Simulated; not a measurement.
**KNbO3 with two functionals, pressure 2.1 GPa**

Take KNbO₃ in the cubic perovskite structure (space group Pm-3m, No. 221; a = 4.026 Å) as the base.

(Cell as relaxed with PBE.)

Levels (PAW): PBE (420 eV, spin-orbit coupling left out); r2SCAN (500 eV, no spin-orbit coupling).

Each level relaxes its own structure.

```
base                        PBE      r2SCAN
-------------------  ----------  ----------
volume per atom        13.06 Å³    12.76 Å³
lattice parameter a  7.609 bohr  7.552 bohr
band gap                1.53 eV     1.95 eV
```

One thing is altered: cell and atoms relaxed at a pressure of 2.1 GPa.

```json
[
 {"quantity": "lattice parameter a", "PBE": "7.579 bohr", "r2SCAN": "7.525 bohr"},
 {"quantity": "smallest direct gap", "PBE": "2.21 eV", "r2SCAN": "2.65 eV"},
 {"quantity": "shift of the gap caused by the change", "PBE": "+0.02 eV", "r2SCAN": "+0.03 eV"},
 {"quantity": "band gap", "PBE": "1.55 eV", "r2SCAN": "1.97 eV"}
]
```

PBE's lattice parameter a lies 0.054 bohr above r2SCAN's (0.7 %); PBE's smallest direct gap lies 0.446 eV below r2SCAN's; PBE's band gap lies 0.42 eV below r2SCAN's. Neither level is exact; r2SCAN is the comparison here, not a measurement.

Load acts through the strain it causes; cell and atoms are relaxed under it. No phonon test of stability was made. Many cubic perovskites are stable only at high temperature; tilts and polar distortions were not tested. This is not the structure that KNbO3 has at room temperature and ambient pressure.
